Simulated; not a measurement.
Take MoS2 in the 2H-MoS2 type structure (space group P6_3/mmc, No. 194; a = 3.109 Å, c = 11.709 Å; layered, stacked along the Cartesian z axis) as the base.

Now apply this change: full substitution S → Se; the structure is relaxed again.

Levels (PAW, earlier PAW set): PBEsol-D3(BJ) (420 eV, no spin-orbit coupling); r2SCAN (500 eV, no spin-orbit coupling); HSE06 (420 eV, no spin-orbit coupling); PBEsol+SOC (420 eV, spin-orbit coupling included).

One geometry, relaxed with PBEsol-D3(BJ), under each level:

The valence-band top lists the three highest levels at Γ (Kramers pairs under SOC), from the VBM.

| level | band gap | lowest conduction level above the VBM at special points | valence-band top at Γ | hole mass |
|---|---|---|---|---|
| PBEsol-D3(BJ) | 0.54 eV | K 1.17 eV; H 1.20 eV; M 1.59 eV; L 1.62 eV | 0.00, -0.52, -1.48 eV | 2.1 mₑ along c, 0.63 mₑ across (at Γ) |
| r2SCAN | 0.69 eV | K 1.27 eV; H 1.28 eV; M 1.69 eV; L 1.72 eV | – | – |
| HSE06 | 1.02 eV | K 1.65 eV; H 1.66 eV; M 2.15 eV; Γ 3.12 eV | – | – |
| PBEsol+SOC | 0.53 eV | K 1.11 eV; H 1.17 eV; M 1.57 eV; L 1.60 eV | 0.00, -0.54, -1.44 eV | 2.0 mₑ along c, 0.62 mₑ across (at Γ) |

Single points use the geometry relaxed with PBEsol-D3(BJ). HSE06 was sampled on its mesh, a few special points and the semilocal edge points, so its gap is an upper bound. The spin-orbit shifts are approximate. Masses are band curvatures over ±0.01 Å⁻¹ around the edge. Stability against distortions was not tested.
